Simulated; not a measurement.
# Evanescent states of BaF2 (Fm-3m, fluorite, 3 atoms a cell, 20.1 Å³ an atom) along the normal of (111)

All values below come from r2SCAN (plane waves, PAW).

The gap is the functional's own. No spin-orbit coupling. Mid-gap values are those at the computed energy nearest the middle.

Energies count from the valence-band top; κ is the least over a 12×12 mesh across the current.

```
E (eV)  κ (1/Å)  where
------  -------  -----
0.17      0.301      Γ
0.49      0.410      Γ
0.82      0.469      Γ
1.16      0.505      Γ
1.49      0.528      Γ
1.81      0.543      Γ
2.15      0.552      Γ
2.48      0.555      Γ
2.81      0.555      Γ
3.13      0.551      Γ
3.46      0.544      Γ
3.79      0.534      Γ
4.12      0.521      Γ
4.46      0.505      Γ
4.79      0.486      Γ
5.12      0.464      Γ
5.45      0.437      Γ
5.78      0.406      Γ
6.11      0.370      Γ
6.43      0.324      Γ
6.76      0.266      Γ
7.09      0.181      Γ
```

Task: How thick must the barrier be to attenuate the transmission by 10^6 when the electrodes' Fermi level lies at 2.81 eV, and what attenuation does that film give at 2.48 eV?

Result: d = 6 ln 10 / (2 × 0.555) = 12.4 Å. At 2.48 eV it gives 6 × 0.555/0.555 = 6.0 decades.
